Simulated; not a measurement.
**Co on the 1x1 (100) surface of rock-salt TiC (cut with top plane C + Ti), one in a 2x2 cell, started at the site 'hollow C-C-Ti-Ti'**

Host crystal: rock-salt TiC, a metal or without a clear band gap (PBE).

The numbers are results of PBE (plane waves to 420 eV, PAW), not measurements.

Set-up: 33 atoms, 6.6 Å thick at the start under the adsorbate (thin: gaps and levels are the slab's own); mesh 5x5x1; 0.1 eV smearing; dipole correction on; 16 atoms held, the rest relaxed; held to the start's symmetry, so lower structures may exist; spin-polarised, no spin-orbit, no U, no dispersion correction. At the end it is bonded to 2 C + 2 Ti. In PBE it is, or lies within 0.03 eV of, the lowest of the starts that converged.

```yaml
adsorption energy against an atom of hcp Co, ferromagnetic: 1.88 eV
work_function_of_the_top_face: 3.54 eV
change_of_the_work_function: -0.91 eV
change_of_the_step_from_the_bottom_to_the_top_vacuum_level_against_the_clean_slab: -0.91 eV
energy_released_by_relaxation: 1.91 eV
height of the binding atom over the mean of the host atoms within 0.3 Å of the top one: 1.439 Å
magnetic_moment_of_the_cell: 1.49 μB
nearest_host_atoms_of_the_binding_atom: C at 1.97 Å, C at 1.97 Å, Ti at 2.31 Å
largest_move_of_a_host_atom: 0.19 Å
cost: about 80 core-minutes (a rough figure)
```

A negative adsorption energy means that the adsorbate is more stable on the surface than in its reference.
